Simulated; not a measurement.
## TiAl3: x(Y) = 0.5, 8 atoms, P-4m2

The parent structure is TiAl₃ (space group I4/mmm, No. 139; a = 3.816 Å, c = 8.551 Å).

The other end (x = 1) is Y3Ti (space group I4/mmm, No. 139; a hypothetical phase, not in the database extracts checked): 26.56 Å³/atom, gap zero; this end may not be an ambient phase.

One thing is altered: a fraction x = 0.5 of the Al sites is given to Y, ordered in a cell of 8 atoms (starting symmetry P-4m2) and fully relaxed.

Calculations: PBEsol (plane waves to 420 eV, PAW, without spin-orbit coupling). k-mesh 11×11×6 (Γ-centred); smearing 0.05 eV (Fermi–Dirac), for the changed cell.

```csv
quantity,base,changed,shift
volume per atom,15.57 Å³,20.70 Å³,+5.137 Å³
density,3.44 g/cm³,4.45 g/cm³,+1.01 g/cm³
shortest interatomic distance,2.698 Å,2.941 Å,+0.2425 Å
band gap,zero,zero,–
mixing energy (to 0.01 eV only: unlike meshes or grids) (against an end that may be hypothetical),–,-0.08 eV/atom,–
deviation of the volume from the linear (Vegard-type) interpolation,–,-1.7 %,–
```

These are small ordered cells, not random alloys; other orderings at the same x differ. Stability against distortions was not tested. All final runs are without spin polarisation. An odd electron count without spin: TiAl3 and Y3Ti. Y3Ti2Al3 and Y3Ti have a high density of states at the Fermi level and may be magnetic at this level. At x(Y) = 0.5 the cell changed shape strongly on relaxing (a from 4.22 to 4.44 Å, c from 9.46 to 8.41 Å) but kept the symmetry P-4m2.

The program is a first-principles code.
